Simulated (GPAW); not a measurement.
GPAW run on GaN (F-43m, 2 atoms in the cell): zone-centre phonon calculation.

Level of theory: PBE, GPAW PAW datasets PBE (gpaw-data 1.0.1) (plane waves; GPAW).

```
GaN
1.0
    0.00000     2.24870     2.24870
    2.24870     0.00000     2.24870
    2.24870     2.24870     0.00000
Ga N
1 1
Direct
  0.00000   0.00000   0.00000
  0.25000   0.25000   0.25000
```

Reference input (self-consistent single point, DFT PBE, plane waves, GPAW PAW datasets PBE (gpaw-data 1.0.1)): mode = pw; ecut = 900 eV; xc = PBE; kpts = 7 7 7; mesh shift (steps) = 0 0 0; occupations.name = fermi-dirac; occupations.width = 0.02 eV; nbands = -8; convergence.forces = 0.001 eV/Å; convergence.bands = -6; symmetry.symmorphic = false; symmetry.tolerance = 0.0005. This run's input differs from it in these lines:

```diff
@@ -2,2 +2,3 @@
 from ase.units import GPa
+from ase.vibrations import Vibrations
 from gpaw import GPAW, PW, FermiDirac
@@ -15,6 +16,6 @@
             kpts=(7, 7, 7),
-            occupations=FermiDirac(0.02),
+            occupations=FermiDirac(0.0),
             nbands=-8,
-            convergence={'forces': 0.001, 'bands': -6},
-            symmetry={'symmorphic': False, 'tolerance': 0.0005},
+            convergence={'forces': 0.001, 'density': 1e-05, 'bands': -6},
+            symmetry={'point_group': False},
             maxiter=100)
@@ -31 +32,6 @@
 
+vib = Vibrations(atoms, delta=0.02)
+vib.run()
+vib.summary()
+frequencies = vib.get_frequencies()
+
```

Output, abridged:

```
     iter     time        total  log10-change:
                         energy   eigst   dens  force
iter:   1 --:--:--   -13.904783   +0.50
iter:   2 --:--:--   -13.409940   -1.45  -0.56
iter:   3 --:--:--   -12.095412   -0.81  -0.61
iter:   4 --:--:--   -12.080779   -2.00  -1.06
iter:   5 --:--:--   -12.077536   -2.41  -1.24
iter:   6 --:--:--   -12.078041c  -3.88  -2.37
iter:   7 --:--:--   -12.076764c  -3.85  -2.28
iter:   8 --:--:--   -12.076683c  -4.45  -2.63
iter:   9 --:--:--   -12.076690c  -6.41  -3.35
iter:  10 --:--:--   -12.076690c  -7.87c -3.32
iter:  11 --:--:--   -12.076682c  -5.63  -3.31
iter:  12 --:--:--   -12.076682c  -7.73c -4.48
iter:  13 --:--:--   -12.076682c  -9.28c -4.79
iter:  14 --:--:--   -12.076682c  -9.19c -4.81
iter:  15 --:--:--   -12.076682c -10.48c -5.12c
iter:  16 --:--:--   -12.076682c  -9.23c -5.24c -3.51c
Converged after 16 iterations.

Dipole moment: (-1.166823, -1.166823, -1.166823) |e|*Ang

Energy contributions relative to reference atoms: (reference = -54366.393033)

Kinetic:        +35.304533
Potential:      -31.059795
External:        +0.000000
XC:             -16.494709
Entropy (-ST):   +0.000000
Local:           +0.173288
SIC:             +0.000000
--------------------------
Free energy:    -12.076682
Extrapolated:   -12.076682

Showing only first 2 kpts
 Kpt  Band  Eigenvalues  Occupancy
  0     2      6.46887    2.00000
  0     3      6.46888    2.00000
  0     4      8.34987    0.00000
  0     5     16.91837    0.00000

  1     2      6.26188    2.00000
  1     3      6.26188    2.00000
  1     4      9.69675    0.00000
  1     5     16.06683    0.00000

Fermi level: 7.40937

Gap: 1.881 eV
Transition (v -> c):
   [... lines left out ...]
Atomic positions and initial magnetic moments
Free energy:    -12.073397
Fermi level: 7.43062
Gap: 1.839 eV
Atomic positions and initial magnetic moments
Free energy:    -12.073397
Fermi level: 7.43062
Gap: 1.839 eV
Atomic positions and initial magnetic moments
Free energy:    -12.073397
   [... lines left out ...]
No difference between direct/indirect transitions

Forces in eV/Ang:
  0 Ga    0.00000    0.00000    0.32826
  1 N    -0.00000   -0.00000   -0.32864

---------------------
  #    meV     cm^-1
---------------------
  0    0.7i      5.6i
  1    0.4i      2.9i
  2    0.2i      2.0i
  3   76.7     618.9
  4   76.7     619.0
  5   76.8     619.0
---------------------
Zero-point energy: 0.115 eV
```

The undisplaced cell converged in 16 iterations; the displaced ones followed, each with its own self-consistent cycle.

Summary of the result:
- Zone-centre frequencies (cm⁻¹; negative means imaginary) = -6, -3, -2, 619, 619, 619

The first three are the acoustic modes, which should be zero; their small imaginary values are numerical noise. The other three are the transverse optical frequency: displacements in the primitive cell leave out the long-range field that lifts the longitudinal mode.

At this level the cell is under a compression of about 14.5 GPa, which stiffens the optical modes, so 619 cm⁻¹ is not the frequency at zero pressure. The Ga dataset has three valence electrons, with 3d frozen in the core.

The starting cell has typed, rounded lattice constants, without a prior relaxation at this level. Its lattice was rescaled by up to half a per cent. The log's line on a gap gives a spacing of levels on this mesh, which the program prints for metals too.

Cost on one core of a shared machine: roughly 20 min.
